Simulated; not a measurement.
What strain tensor (xx, yy, zz, yz, xz, xy) = (−2.75, +3.27, +0.37, −0.93, −0.23, +0.47) % does to AlNi

The parent structure is AlNi in the CsCl type structure (space group Pm-3m, No. 221; a = 2.8935 Å; not spin-polarised; relaxed with 0.1 eV smearing). Axes: x, y, z lie along the cube axes.

Perturbation: the symmetric strain tensor [-0.0275 0.0046 -0.0023; 0.0046 0.0327 -0.0093; -0.0023 -0.0093 0.0037], atoms relaxed at fixed cell.

Method: PBE (PAW; 420 eV plane waves; without spin-orbit coupling). Γ-centred 20×20×20 mesh, Fermi–Dirac width 0.1 eV.

```json
[
 {"quantity": "volume per atom", "base": "12.11 Å³", "changed": "12.21 Å³", "shift": "+0.10 Å³"},
 {"quantity": "space group", "base": "Pm-3m (No. 221)", "changed": "P-1 (No. 2)", "shift": "–"},
 {"quantity": "shortest interatomic distance", "base": "2.506 Å", "changed": "2.494 Å", "shift": "-0.012 Å"},
 {"quantity": "energy relative to the base (free energy F)", "base": "0 meV/atom", "changed": "+6.9 meV/atom", "shift": "+6.9 meV/atom"},
 {"quantity": "pressure (mean of the normal stresses, compression positive)", "base": "0.0 GPa", "changed": "-1.0 GPa", "shift": "-1.0 GPa"},
 {"quantity": "band gap", "base": "zero", "changed": "zero", "shift": "–"},
 {"quantity": "stress (xx, yy, zz, yz, xz, xy; compression positive)", "base": "–", "changed": "(1.3, -2.8, -1.5, 2.1, 0.4, -1.0) GPa", "shift": "–"}
]
```

Final structure:

```yaml
crystal:
  lattice:
    - [2.81394, 0.01345, -0.00651]
    - [0.01345, 2.98813, -0.02676]
    - [-0.00651, -0.02676, 2.90422]
  atoms:
    - { symbol: Al, position: [0.00000, 0.00000, 0.00000] }
    - { symbol: Ni, position: [0.50000, 0.50000, 0.50000] }
```

Stability against distortions was not tested. Seeded moments were not kept for the base. The final runs are not spin-polarised.
